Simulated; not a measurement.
The reference is Si in the diamond structure (space group Fd-3m, No. 227; a = 5.470 Å). Axes: x, y, z lie along the cube axes.

The values are results of PBE (plane waves to 420 eV, PAW, without spin-orbit coupling), earlier PAW set, not measurements.

Before the change:

The smallest direct gap is 2.55 eV and the pressure comes out as 0.00 GPa. The band gap is 0.61 eV. The volume per atom is 20.46 Å³.

Perturbation: compressive biaxial strain of 1.11 % in the plane normal to [001], as in epitaxy on a mismatched substrate; the out-of-plane cell vector and the atoms relax.

Q: Estimate the effect on the smallest direct gap, pressure, band gap and volume per atom.

A: The smallest direct gap drops by 0.06 eV (2.55 eV → 2.49 eV); the pressure (mean of the normal stresses, compression positive) goes from zero to 1.28 GPa; the band gap shrinks by 0.128 eV, from 0.61 eV to 0.49 eV; the volume per atom drops by 0.29 Å³ to 20.17 Å³.

Stability against distortions was not tested.

The program is an electronic-structure code.
